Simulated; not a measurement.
The reference is Rh in the fcc (Cu type) structure (space group Fm-3m, No. 225; a = 3.832 Å; relaxed with 0.1 eV smearing). Axes: x, y, z lie along the cube axes.

(Cell as relaxed with PBE.)

Levels (PAW, earlier PAW set): PBE (420 eV, no spin-orbit coupling); r2SCAN (500 eV, no SOC).

Each level relaxes its own structure.

| base | PBE | r2SCAN |
|---|---|---|
| volume per atom | 14.07 Å³ | 13.74 Å³ |
| lattice parameter a | 3.832 Å | 3.802 Å |
| band gap | zero | zero |

Now apply this change: a pure shear with ε_xz = ε_zx = 0.0197; the atoms relax in the strained cell.

```csv
quantity,PBE,r2SCAN
energy relative to the base (free energy F),+12 meV/atom,(withheld)
shortest interatomic distance,2.656 Å,(withheld)
"pressure (mean of the normal stresses, compression positive)",0.5 GPa,(withheld)
```

Task: What does r2SCAN give?

Result: 
- energy relative to the base (free energy F), r2SCAN: +13 meV/atom
- shortest interatomic distance, r2SCAN: 2.635 Å
- pressure (mean of the normal stresses, compression positive), r2SCAN: 0.6 GPa

PBE's energy relative to the base lies 0.6 meV/atom below r2SCAN's; PBE's shortest interatomic distance lies 0.021 Å above r2SCAN's (0.8 %). Neither level is exact; r2SCAN is the comparison here, not a measurement.

Stability against distortions was not tested. The final runs are not spin-polarised.
